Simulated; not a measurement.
BeS under load (space group Imm2), r2SCAN with spin-orbit coupling, rigid bands. Condition of this run: uniaxial stress along [110] of -2 GPa (compression positive) (the target of the relaxation). Band gap 3.49 eV, N_c = 7.19e18 cm⁻³ and N_v = 2.46e19 cm⁻³ at 300 K, conductivity masses along y (a = (0.01, 2.45, 2.42) Å; b = (2.45, 0.01, 2.42) Å; c = (2.46, 2.46, 0.00) Å) of 0.305 mₑ (electrons) and 0.777 mₑ (holes). Take k_BT = 0.02585 eV.

Find the intrinsic carrier density and the intrinsic Fermi level.

n_i = √(N_c N_v) exp(−E_g/2k_BT) = 1.33e19 × exp(−67.50) = 6.4e-11 cm⁻³. The level lies (k_BT/2) ln(N_v/N_c) = 16 meV from mid-gap (positive towards the conduction band). Each 0.1 eV added to the gap lowers n_i by a factor of 6.9.

What thermal injection velocity √(2k_BT/πm) limits a ballistic channel along the direction named?

9.74e6 cm/s for electrons and 6.10e6 cm/s for holes, a ratio of √(m_h/m_e) = 1.60, for dilute carriers.

A film of it is 8 nm thick, with its normal along the direction named. Estimate the confinement energies in an infinite well.

ħ²π²/(2m t²) = 0.376 eV·nm²/(m/mₑ × t²) gives 19.3 meV for electrons and 7.56 meV for holes, so the gap would widen to about 3.52 eV. Finite barriers and nonparabolic bands lower this, and with several valleys or bands the heaviest mass along the normal sets the lowest level, not this average.

Rigid bands with the computed gap; masses take one relaxation time for all states.
